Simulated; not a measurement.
**Fe3B, response to strain**

Start from Fe3B (space group Pnma, No. 62; ferromagnetic; a cell from a computed database, its experimental status unchecked).

```xyz
16
Lattice="5.2468 0.0000 0.0000 0.0000 6.5232 0.0000 0.0000 0.0000 4.3206" Properties=species:S:1:pos:R:3 pbc="T T T"
Fe     5.1327     4.8924     2.6952
Fe     0.1141     1.6308     1.6253
Fe     2.7375     1.6308     0.5349
Fe     2.5093     4.8924     3.7856
Fe     3.5657     0.3418     2.8166
Fe     1.6811     6.1814     1.5039
Fe     4.3045     6.1814     0.6564
Fe     0.9423     0.3418     3.6642
Fe     0.9423     2.9198     3.6642
Fe     4.3045     3.6035     0.6564
Fe     1.6811     3.6035     1.5039
Fe     3.5657     2.9198     2.8166
B      2.0291     1.6308     2.4957
B      3.2177     4.8924     1.8249
B      0.5943     4.8924     0.3354
B      4.6524     1.6308     3.9852
```

Cartesian axes are those of the cell as printed.

Strains are applied to the cell and any free atomic positions relax; under biaxial strain the out-of-plane vector relaxes too.

All numbers come from Kohn–Sham DFT with the PBEsol functional, run with PAW and 420 eV plane waves, scalar-relativistic without spin-orbit coupling.

Notes on the quantities. pressure: mean of the normal stresses, compression positive.

```csv
change,shortest interatomic distance,pressure,largest site moment
base,2.031 Å,0.0 GPa,2.00 μB
"biaxial strain −2.97 %, plane normal [001], relaxed out of plane",2.002 Å,8.4 GPa,1.93 μB
isotropic strain +0.99 %,2.048 Å,-4.9 GPa,2.10 μB
uniaxial strain ε_xx = −5.15 %,1.988 Å,14.2 GPa,1.83 μB
```

The magnetic state is the one reached from the starting moments; the real material's order can differ, and small cells can't hold many antiferromagnetic ones. No phonon test of stability was made.
